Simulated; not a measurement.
Step 1 of the relaxation of Ga on the In site in zinc-blende InAs, charge 0: positions (Å) and forces (eV/Å). Method: PBE, PAW (plane waves to 420 eV). 2×2×2 shifted k-points, no spin polarisation. The relaxation began from host sites, with small random moves. Other starts of this defect can end lower.

```
64
Lattice="12.3714 0.0000 0.0000 0.0000 0.0000 -12.3714 0.0000 12.3714 0.0000" Properties=species:S:1:pos:R:3:forces:R:3 pbc="T T T"
Ga    -0.0176    -0.0481     0.0313    0.0052    0.2310    0.1548
In     0.0025     3.0984    -3.0863   -0.0565   -0.0468    0.0424
In     3.0916     3.0854    -0.0049   -0.0965   -0.0384    0.1201
In     3.0876     0.0006    -3.0856    0.0081    0.0260    0.0032
As     1.5511     4.6452    -1.5513   -0.0057    0.0019    0.0516
As     1.5435     1.5547    -4.6411   -0.0105   -0.0708    0.0379
As     4.6465     1.5518    -1.5459   -0.0082   -0.0589   -0.0039
As     4.6331     4.6383    -4.6328    0.0363    0.0212   -0.0944
In     0.0055     6.1924     0.0023    0.0094   -0.0552    0.0046
In     0.0072     9.2768    -3.0980   -0.0124    0.1282    0.1545
In     3.0923     9.2794    -0.0089    0.0203    0.0071    0.0982
In     3.0902     6.1927    -3.0978    0.0278    0.0127    0.0481
As     1.5368    10.8527    -1.4941   -0.4840    0.2662    0.1210
As     1.5383     7.7320    -4.6431    0.1020    0.0303    0.0156
As     4.6450     7.7373    -1.5418   -0.0557   -0.0188   -0.0846
As     4.6449    10.8179    -4.6386   -0.0741    0.0236    0.0257
In    -0.0078     0.0038    -6.1834    0.0881   -0.0646    0.0040
In     0.0023     3.1000    -9.2736   -0.1489    0.0516    0.0704
In     3.0928     3.0852    -6.1905   -0.0199    0.0862    0.0384
In     3.0988     0.0046    -9.2735    0.0091   -0.0594    0.0436
As     1.5521     4.6434    -7.7377   -0.0262    0.0135    0.0943
As     1.5341     1.5480   -10.7662   -0.3225   -0.4687   -0.8331
As     4.6394     1.5523    -7.7253    0.0371   -0.0268   -0.0330
As     4.6345     4.6469   -10.8239    0.0650   -0.0749   -0.0164
In     0.0008     6.1829    -6.1771   -0.0092   -0.0286   -0.0839
In    -0.0075     9.2770    -9.2737    0.1271    0.0168   -0.0233
In     3.0889     9.2768    -6.1936    0.0507   -0.0061    0.0386
In     3.0997     6.1861    -9.2727   -0.0169    0.0479   -0.0431
As     1.5551    10.8225    -7.7321   -0.0888    0.0432    0.0106
As     1.5536     7.7356   -10.8292   -0.0330    0.0086    0.0778
As     4.6482     7.7318    -7.7330   -0.0210    0.0298   -0.0021
As     4.6311    10.8282   -10.8268    0.0430   -0.0401    0.0347
In     6.1860    -0.0024     0.0087   -0.0120    0.0168   -0.0299
In     6.1866     3.0912    -3.1016    0.0151    0.0306    0.0554
In     9.2777     3.0936     0.0089   -0.0651   -0.0135    0.0309
In     9.2872     0.0018    -3.0945    0.0652    0.0288    0.2018
As     7.7291     4.6376    -1.5381    0.0209   -0.0187   -0.0713
As     7.7397     1.5449    -4.6347   -0.0237    0.0172   -0.0221
As    10.8441     1.5479    -1.4896    0.3870   -0.5564    0.1284
As    10.8176     4.6432    -4.6426    0.0178   -0.0822    0.0411
In     6.1893     6.1934    -0.0029   -0.0228   -0.0478    0.0685
In     6.1927     9.2730    -3.0919   -0.0138    0.0432    0.0131
In     9.2792     9.2723     0.0064    0.0139    0.0668   -0.0649
In     9.2833     6.1819    -3.0863   -0.0294    0.0214    0.0306
As     7.7276    10.8211    -1.5397    0.0727    0.0363   -0.0327
As     7.7375     7.7335    -4.6322   -0.0198   -0.0751   -0.0481
As    10.8309     7.7320    -1.5397   -0.0076    0.0329   -0.0426
As    10.8189    10.8198    -4.6435    0.0821    0.0356    0.0575
In     6.1844     0.0089    -6.1860    0.0229   -0.0500    0.0176
In     6.1911     3.0903    -9.2718   -0.0628    0.0639   -0.0533
In     9.2768     3.0862    -6.1915   -0.0004    0.0363    0.0018
In     9.2794    -0.0052    -9.2858   -0.1220    0.2281    0.1974
As     7.7353     4.6449    -7.7384    0.0279   -0.0386    0.0349
As     7.7295     1.5460   -10.8164    0.0121    0.0058   -0.0270
As    10.8279     1.5417    -7.7251   -0.0491    0.0444   -0.0914
As    10.8201     4.6374   -10.8323    0.0798    0.0454    0.0739
In     6.1885     6.1822    -6.1935   -0.0042    0.0045    0.0988
In     6.1927     9.2807    -9.2838   -0.0328    0.0252   -0.0139
In     9.2825     9.2750    -6.1784   -0.0755    0.0207   -0.0827
In     9.2875     6.1862    -9.2792    0.0095    0.0196   -0.0098
As     7.7332    10.8317    -7.7379    0.0024   -0.0550    0.0883
As     7.7404     7.7332   -10.8284   -0.0424   -0.0376    0.0615
As    10.8320     7.7368    -7.7289   -0.0489   -0.0703    0.0339
As    10.7865    10.8254   -10.7789    0.6639    0.2343   -0.7178
```

The cell's energy here lies 0.29 eV above the relaxed end, reached after 4 steps.
